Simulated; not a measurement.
Data:

End structure of the (101) surface of tetragonal SrTiO3 in its 1x1 cell (cut with top plane 3 O + Sr, bottom plane 3 O + Sr), relaxed from an ideal cut (the real face may reconstruct), outermost plane spacing 0.10 Å in the ideal cut (one of several cuts of this face), with 1 Sr, 3 O a cell over the bulk's ratio:

```xyz
29
Lattice="5.5553 0.0000 0.0000 2.7776 4.8263 0.0000 0.0000 0.0000 28.0000" Properties=species:S:1:pos:R:3 pbc="T T T"
O      6.7499     4.3178     8.3778
O      5.8809     1.6694     8.3854
Sr     2.7806     1.6346     8.2296
O      4.0265     3.7460     8.3866
Ti     5.5563     3.2448     9.2541
O      1.4687     2.5581    10.6309
O      2.6443     0.0434    10.6311
Sr     5.5550     0.0287    10.3616
O      4.2296     2.3198    10.6375
Ti     2.7777     1.6378    11.6639
O      1.3634     0.8780    12.8808
O      2.8234     3.2443    12.8865
Sr     5.5559     3.2479    12.8103
O      4.1358     0.7931    12.8887
Ti     5.5553     0.0304    14.0000
O      4.1971     4.0939    15.1114
O      5.5096     1.6428    15.1136
Sr     2.7770     1.6391    15.1897
O      6.9695     4.0090    15.1192
Ti     5.5552     3.2492    16.3361
O      4.1033     2.5672    17.3625
O      2.9109     0.0174    17.3689
Sr     5.5556     0.0321    17.6383
O      6.8642     2.3289    17.3692
Ti     2.7767     1.6422    18.7458
O      4.3065     1.1410    19.6134
O      2.4520     3.2176    19.6146
Sr     5.5523     3.2525    19.7704
O      1.5831     0.5692    19.6222
```

Slab: 29 atoms, O18Sr6Ti5, 11.6 Å thick at the start; k 5x5x1, smearing 0.025 eV, dipole-corrected; all atoms relaxed; start symmetry kept, larger cells not searched; no spin (no spin-polarised run to compare, though such a face may carry moments), no spin-orbit, no U. The slab shows no gap over 0.04 eV on its mesh.

**Question.** Predict the work function of the top face from the program with PBE.

**Answer.** 5.30 eV

**Question.** What ionisation potential (bulk valence edge below the top vacuum level) does PBE give?

**Answer.** 4.92 eV, with the bulk edge lined up by the potential in the slab's middle. This line-up is rough: the slab is thin, its oxygen excess leaves holes in the valence band, and its middle planes have relaxed to a wider spacing than the bulk's.
